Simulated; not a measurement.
Level of theory: PBE (plane waves to 420 eV, PAW).

Electrostatic potential energy of an electron, averaged over planes parallel to the surface, in eV from the Fermi level, for a Ta vacancy (surface) in a 3x3 cell of the 1x1 (110) surface of bcc Ta:

(z (Å), V (eV)): (5.59, 4.75); (5.89, 4.74); (6.18, 4.74); (6.48, 4.72); (6.77, 4.69); (7.07, 4.64); (7.36, 4.52); (7.66, 4.29); (7.95, 3.85); (8.24, 2.99); (8.54, 1.37); (8.83, -1.75); (9.13, -7.25); (9.42, -14.08); (9.72, -19.13); (10.01, -18.33); (10.31, -12.36); (10.60, -5.85); (10.89, -2.30); (11.19, -3.86); (11.48, -9.39); (11.78, -16.14); (12.07, -19.39); (12.37, -16.27); (12.66, -9.47); (12.96, -3.60); (13.25, -1.22); (13.54, -3.48); (13.84, -9.25); (14.13, -15.99); (14.43, -19.25); (14.72, -16.29); (15.02, -9.77); (15.31, -4.28); (15.61, -2.70); (15.90, -5.89); (16.19, -11.65); (16.49, -16.41); (16.78, -16.23); (17.08, -11.30); (17.37, -5.35); (17.67, -0.80); (17.96, 1.69); (18.26, 2.98); (18.55, 3.67); (18.84, 4.03); (19.14, 4.22); (19.43, 4.31); (19.73, 4.36); (20.02, 4.39); (20.32, 4.40); (20.61, 4.40); (20.91, 4.41)

Set-up: 35 atoms, 6.8 Å thick at the start (thin: gaps and levels are the slab's own); mesh 4x4x1; 0.1 eV smearing; dipole correction on; 9 atoms held, the rest relaxed; start symmetry kept, larger cells not searched; no spin, no spin-orbit, no U.

**Question.** The surface cell has an area of 70.11 Å². What dipole along the normal does the step between the two vacuum levels imply?

**Answer.** the top vacuum level lies 0.34 eV below the bottom one; p = −ε₀ A ΔV (ε₀ = 0.005526 e/(V·Å)) gives 0.13 e·Å a cell.
